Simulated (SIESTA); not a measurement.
Several settings converged on ZrB₂ (P6mm, 3 atoms in the cell)

```xyz
3
Lattice="1.5929 -2.7590 0.0000 1.5929 2.7590 0.0000 0.0000 0.0000 3.5476" Properties=species:S:1:pos:R:3 pbc="T T T"
Zr     0.0000     0.0000     0.0500
B      1.5929     0.9197     1.7738
B      1.5929    -0.9197     1.7738
```

Base method: GGA PBE, numerical atomic orbitals TZP, PseudoDojo PBE standard norm-conserving potentials (rewritten from UPF to PSML) (SIESTA 5.4.2).

Base settings: XC.functional = GGA; XC.authors = PBE; potentials = PseudoDojo PBE standard; PAO.BasisSize = TZP; PAO.EnergyShift = 0.01 Ry; MeshCutoff = 300 Ry; kgrid.MonkhorstPack = 4 4 3; OccupationFunction = FD; ElectronicTemperature = 1160.45 K; MaxSCFIterations = 150.

Core times come from one kind of shared machine, to one figure; runs under 30 s give none.

**The cutoff of the real-space grid**

The second cell is the first with its lattice scaled by 0.98.

The mesh stays at the base's, so the ladder's end is converged at best in this setting alone.

Only quantities that move along the ladder and can be compared are tabulated.

```tsv
MeshCutoff	free energy less the last step's (meV/atom)	energy of the compressed cell less the first (meV/atom)	pressure (GPa)	largest difference of a force vector from the last step's (eV/Å)	core time / last (rough)
105 Ry (118 Ry used)	-1.04	19.65	-2.60	0.025	0.2
120 Ry (126 Ry used)	-0.19	18.80	-2.63	0.016	–
165 Ry (198 Ry used)	-0.06	19.32	-2.47	0.006	–
270 Ry (285 Ry used)	-0.11	19.48	-2.47	0.002	0.4
300 Ry (327 Ry used)	0.02	19.38	-2.53	0.003	0.4
360 Ry (372 Ry used)	0.00	19.38	-2.44	0.002	0.5
720 Ry (791 Ry used)	0.00	19.38	-2.48	0.000	1
```

Coarsest MeshCutoff that holds the pressure within 0.1 GPa of the last step, with all finer ones: 165 Ry (198 Ry used); the step before is off by 0.16 GPa.

Coarsest MeshCutoff that holds the free energy within 0.5 meV/atom of the last step, with all finer ones: 120 Ry (126 Ry used); the step before is off by 1.0 meV/atom.

Coarsest MeshCutoff that holds the forces within 0.01 eV/Å of the last step, with all finer ones: 165 Ry (198 Ry used); the step before is off by 0.016 eV/Å.

The energy difference between the two cells is nearer its last value than the total is at 105 Ry, but farther from it at 120 Ry: the grid error does not reliably cancel between cells of different size.

**The cutoff for other potential files**

Level: DFT, GGA PBE, numerical atomic orbitals TZP, PseudoDojo PBE stringent norm-conserving potentials (rewritten from UPF to PSML).

In this ladder: pseudopotentials = PseudoDojo PBE stringent. On equal grids the pressures and energy differences match those of the standard set, so for Zr and B the two sets appear to hold the same potentials, and this ladder is no test of harder ones.

The second cell is the first with its lattice scaled by 0.98.

The mesh stays at the base's, so the ladder's end is converged at best in this setting alone.

Only quantities that move along the ladder and can be compared are tabulated.

| MeshCutoff | energy of the compressed cell less the first (meV/atom) | pressure (GPa) | largest difference of a force vector from the last step's (eV/Å) | core time / last (rough) |
|---|---|---|---|---|
| 135 Ry (145 Ry used) | 18.89 | -2.70 | 0.007 | – |
| 165 Ry (198 Ry used) | 19.32 | -2.47 | 0.008 | 0.3 |
| 210 Ry (225 Ry used) | 19.27 | -2.42 | 0.006 | 0.3 |
| 255 Ry (285 Ry used) | 19.48 | -2.47 | 0.001 | 0.3 |
| 300 Ry (327 Ry used) | 19.38 | -2.53 | 0.002 | 0.4 |
| 450 Ry (471 Ry used) | 19.35 | -2.45 | 0.003 | 0.5 |
| 600 Ry (640 Ry used) | 19.41 | -2.46 | 0.000 | 1 |

Coarsest MeshCutoff that holds the energy of the compressed cell less the first within 0.2 meV/atom of the last step, with all finer ones: 165 Ry (198 Ry used), at about 0.3 of the last step's time; the step before is off by 0.52 meV/atom.

Coarsest MeshCutoff that holds the pressure within 0.1 GPa of the last step, with all finer ones: 165 Ry (198 Ry used), at about 0.3 of the last step's time; the step before is off by 0.24 GPa.

Coarsest MeshCutoff that holds the forces within 0.005 eV/Å: not settled: the last two steps still differ by 0.003 eV/Å, over half the tolerance, so the ladder does not show it.

On the base run: the starting cell has typed, rounded lattice constants, without a prior relaxation at this level. Its lattice was rescaled by up to half a per cent. One atom was moved a little off its site on purpose. Values carry the incompleteness of an atom-centred basis. Without a gap this mesh is coarse (it stands for a supercell whose shortest vector is 11 Å).
